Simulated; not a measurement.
Pair distribution function (C-Ti) of TiC (rock salt; ideal stoichiometry), cell Ti32C32, started from the crystal, held near 7 GPa [in the run: it stayed crystalline; mean temperature 296 K (target 300 K); density 4.98 g/cm³; one k-point, which a denser mesh shifts by -0.3 GPa in pressure and 0.11 eV/Å in forces], from MD at 296 K. Calculation: PBE (plane waves, PAW). Volume per atom 9.98 Å³, mean pressure 6.8 GPa.

(r (Å), g(r)): (1.34, 0.00); (1.38, 0.00); (1.42, 0.00); (1.46, 0.00); (1.50, 0.00); (1.54, 0.00); (1.58, 0.00); (1.62, 0.00); (1.66, 0.00); (1.70, 0.00); (1.74, 0.00); (1.78, 0.00); (1.82, 0.00); (1.86, 0.00); (1.90, 0.00); (1.94, 0.01); (1.98, 0.08); (2.02, 0.75); (2.06, 4.01); (2.10, 9.98); (2.14, 14.3); (2.18, 12.4); (2.22, 6.86); (2.26, 2.40); (2.30, 0.56); (2.34, 0.08); (2.38, 0.00); (2.42, 0.00); (2.46, 0.00); (2.50, 0.00); (2.54, 0.00); (2.58, 0.00); (2.62, 0.00); (2.66, 0.00); (2.70, 0.00); (2.74, 0.00); (2.78, 0.00); (2.82, 0.00); (2.86, 0.00); (2.90, 0.00); (2.94, 0.00); (2.98, 0.00); (3.02, 0.00); (3.06, 0.00); (3.10, 0.00); (3.14, 0.00); (3.18, 0.00); (3.22, 0.00); (3.26, 0.00); (3.30, 0.00); (3.34, 0.00); (3.38, 0.00); (3.42, 0.00); (3.46, 0.00); (3.50, 0.00); (3.54, 0.04); (3.58, 0.28); (3.62, 1.22); (3.66, 3.16); (3.70, 5.38); (3.74, 5.95); (3.78, 4.19); (3.82, 1.97); (3.86, 0.57); (3.90, 0.09); (3.94, 0.01); (3.98, 0.00); (4.02, 0.00); (4.06, 0.00); (4.10, 0.00); (4.14, 0.00); (4.18, 0.00); (4.22, 0.00); (4.26, 0.00)

**Question.** State where the first shell ends and the number of neighbours in it.

**Answer.** g is nil from 2.4 to 3.5 Å, so any cut there serves; 6.0 Ti round each C and 6.0 C round each Ti in the shell, from n = 4πρ∫r²g(r)dr, with ρ the number density of the neighbouring element alone (half that of all atoms).
